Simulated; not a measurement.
Al (fcc), Σ9 (221) [1-10] symmetric tilt. One Li atom replaces one Al atom in a bicrystal of 28 atoms (one solute to 25 Å² of one boundary, a high coverage); atoms relaxed, cell held. Energies count from the site farthest from both boundaries, which lies only 4.7 Å away; negative means that the solute is drawn to the site. The cell is neutral. k-points: Γ-centred 4×11×2 mesh; occupations: Fermi-Dirac, 0.10 eV; spin polarisation not allowed. Spin-orbit coupling is left out.

Sites tried, by distance from the nearest boundary plane (Å): 0.64, 0.64, 1.03, 1.96.

Question: Does Li segregate by the program with PBE, and with what energy at each site?

Answer: 0.64 Å: 0.07 eV; 0.64 Å: 0.07 eV; 1.03 Å: -0.21 eV; 1.96 Å: 0.00 eV. The most favoured site tried binds it by 0.21 eV.
